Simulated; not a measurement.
**MoSe2 with two functionals**

Take MoSe2 in the 2H-MoS2 type structure (space group P6_3/mmc, No. 194; a = 3.2770 Å, c = 12.7310 Å; layered, stacked along the Cartesian z axis) as the base.

(Cell as relaxed with PBE-D3(BJ).)

Levels (PAW, earlier PAW set): PBE-D3(BJ) (420 eV, no SOC); r2SCAN+rVV10 (500 eV, no SOC).

Each level relaxes its own structure.

| quantity | PBE-D3(BJ) | r2SCAN+rVV10 |
|---|---|---|
| volume per atom | 19.73 Å³ | 20.64 Å³ |
| lattice parameter a | 3.277 Å | 3.305 Å |
| lattice parameter c | 12.731 Å | 13.091 Å |
| band gap | 0.74 eV | 0.98 eV |
| gap character | indirect, Γ → K–Γ (47 % along) | indirect, Γ → K–Γ, at the mesh point k = (0.182, 0.182, 0) in the run's primitive reciprocal basis |
| hole mass | 1.6 mₑ along c, 0.75 mₑ across | 1.2 mₑ along c, 0.83 mₑ across |

PBE-D3(BJ)'s volume per atom lies 0.91 Å³ below r2SCAN+rVV10's (4.4 %); PBE-D3(BJ)'s lattice parameter a lies 0.028 Å below r2SCAN+rVV10's (0.8 %); PBE-D3(BJ)'s lattice parameter c lies 0.360 Å below r2SCAN+rVV10's (2.8 %); PBE-D3(BJ)'s band gap lies 0.24 eV below r2SCAN+rVV10's; they agree on the gap character, indirect from Γ to the same valley between K and Γ, whose slightly different positions reflect the k-points sampled. Neither level is exact; r2SCAN+rVV10 is the comparison here, not a measurement.

Masses are band curvatures over ±0.01 Å⁻¹ around the edge. No phonon test of stability was made.
